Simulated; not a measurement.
System: N vacancy in BN (P6_3mc) (charge state +1). The step: one N atom jumps into the vacancy from a nearby N site; the atom moves 2.52 Å along (0.00, -0.98, 0.00) of the unit cell; the moving atom starts with neighbours B at 1.53, B at 1.57, B at 1.59, B at 1.60 Å and ends with B at 1.53, B at 1.57, B at 1.59, B at 1.60 Å. A PBE band (plane-wave PAW, the Γ point alone, 128 host sites, 125 SCF runs with any check of the saddle's order, static, no finite-size correction) gives a forward barrier of 6.67 eV. The check of the saddle point's order was inconclusive. The host's phase is taken as given; its stability against other phases was not computed. The charge state is imposed; whether it is stable for some Fermi level was not computed. Forms of the defect that were not tried may lie lower.

Single points at the band's start and saddle point can refine it. Rough cost of one point, in units of the band's mean SCF on the same machine:

```csv
Level,Cost of one point
"PBE, a 2×2×2 k-point mesh shifted by half a step along c",about 7
"r2SCAN at 500 eV, the Γ point alone",about 3
```

Task: Which of these move the barrier by more than 0.1 eV, and how far does each move it?

Result: PBE, a 2×2×2 k-point mesh shifted by half a step along c: -0.07 eV; r2SCAN at 500 eV, the Γ point alone: +0.27 eV. Each functional is compared with PBE at the same k-points.

The program is a first-principles code.
